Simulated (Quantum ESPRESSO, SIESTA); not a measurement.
A Quantum ESPRESSO input for a self-consistent single point of P2Pd (P1, 6 atoms in the cell) (DFT, LDA (PZ), plane waves, GBRV 1.5 ultrasoft (LDA) pseudopotentials):

```fortran
&control
   calculation = 'scf',
   prefix = 'pwscf',
   outdir = './tmp',
   pseudo_dir = './',
   tprnfor = .true.,
   tstress = .true.,
/
&system
   ibrav = 0,
   nat = 6,
   ntyp = 2,
   ecutwfc = 40,
   ecutrho = 320,
   occupations = 'smearing',
   smearing = 'fd',
   degauss = 0.000734986,
/
&electrons
   conv_thr = 1.0d-10,
   mixing_beta = 0.3,
/
ATOMIC_SPECIES
P     30.9738  p_lda_v1.5.uspp.F.UPF
Pd   106.4200  pd_lda_v1.4.uspp.F.UPF
ATOMIC_POSITIONS crystal
P     0.07431700    0.30977100    0.35451700
P     0.93288800    0.69417900    0.66449400
P     0.67808400    0.96190300    0.17441600
P     0.29309200    0.04590200    0.83828400
Pd    0.50732900   -0.01146100    0.48301800
Pd    0.01429000    0.49970700   -0.01472900
K_POINTS automatic
4 4 4  0 0 0
CELL_PARAMETERS angstrom
   3.44500500    -2.92872500     0.00000000
   3.44500500     2.92872500     0.00000000
  -3.09076700     0.00000000     5.00351900
```

### Question
Give the SIESTA input for the same structure, mesh, smearing and functional.

### Answer
This is the input that was run; spellings and numerical settings could be chosen otherwise.

```
# files in the folder: P.psml Pd.psml (PseudoDojo LDA standard)
SystemName  P2Pd
SystemLabel P2Pd

NumberOfAtoms                6
NumberOfSpecies              2
%block ChemicalSpeciesLabel
  1 15 P
  2 46 Pd
%endblock ChemicalSpeciesLabel
LatticeConstant              1.0 Bohr
%block LatticeVectors
     6.510115948   -5.534488144    0.000000000
     6.510115948    5.534488144    0.000000000
    -5.840703145    0.000000000    9.455280569
%endblock LatticeVectors
AtomicCoordinatesFormat      Bohr
%block AtomicCoordinatesAndAtomicSpecies
     0.429828857    1.303117372    3.352057702  1
     6.711282629   -1.321132130    6.282977207  1
     9.657793443    1.570792891    1.649152216  1
    -2.689277750   -1.368070124    7.926210417  1
     0.406993423   -2.871237104    4.567070710  2
     3.432207784    2.686534632   -0.139266828  2
%endblock AtomicCoordinatesAndAtomicSpecies

XC.functional                LDA
XC.authors                   PW92
PAO.BasisSize                TZP
PAO.EnergyShift              0.005 Ry
MeshCutoff                   400 Ry
%block kgrid.MonkhorstPack
    4   0   0  0.0
    0   4   0  0.0
    0   0   4  0.0
%endblock kgrid.MonkhorstPack
OccupationFunction           FD
ElectronicTemperature        116.05 K

MaxSCFIterations             150
SCF.Mixer.Method             Pulay
SCF.Mixer.Weight             0.1
SCF.Mixer.History            8
SCF.DM.Tolerance             1.0E-04
Diag.ParallelOverK           true
WriteForces                  true
Charge.Mulliken              end
```

Basis, cutoffs, solver keys and any potentials are the target program's own. This input uses DFT, LDA PW92, numerical atomic orbitals TZP, PseudoDojo LDA standard norm-conserving potentials (rewritten from UPF to PSML). LDA parametrisations can differ slightly between programs.

The starting cell comes from a database of computed structures (which also holds hypothetical and non-ambient phases and stackings), without a prior relaxation at this level. Its atoms were displaced at random from the sites of space group no. 15.
